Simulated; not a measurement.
Li2S: response to strain

Base system: Li₂S in the anti-fluorite structure (space group Fm-3m, No. 225; a = 5.655 Å). Axes: x, y, z lie along the cube axes.

Strains are applied to the cell and any free atomic positions relax; under biaxial strain the out-of-plane vector relaxes too.

Calculations: PBEsol, scalar-relativistic without spin-orbit coupling.

Notes on the quantities. energy relative to the base: free energy F.

```json
[
 {"biaxial strain, plane normal [001], relaxed out of plane (%)": "0", "energy relative to the base (meV/atom)": "0.0"},
 {"biaxial strain, plane normal [001], relaxed out of plane (%)": "0.5", "energy relative to the base (meV/atom)": "0.2"},
 {"biaxial strain, plane normal [001], relaxed out of plane (%)": "1", "energy relative to the base (meV/atom)": "0.9"},
 {"biaxial strain, plane normal [001], relaxed out of plane (%)": "1.5", "energy relative to the base (meV/atom)": "?"},
 {"biaxial strain, plane normal [001], relaxed out of plane (%)": "2", "energy relative to the base (meV/atom)": "3.5"},
 {"biaxial strain, plane normal [001], relaxed out of plane (%)": "2.5", "energy relative to the base (meV/atom)": "5.5"},
 {"biaxial strain, plane normal [001], relaxed out of plane (%)": "3", "energy relative to the base (meV/atom)": "7.8"}
]
```

Q: Fit ΔE = Aε² + Bε³ (ε in %) to the rows shown and predict the withheld row.

A: Least squares on the printed values gives A = 0.908 and B = -0.013 meV/atom (largest residual 0.0 meV/atom); this predicts 2.0 meV/atom, and the run gives 2.0 meV/atom, in agreement.

Whether these cells are dynamically stable was not tested.
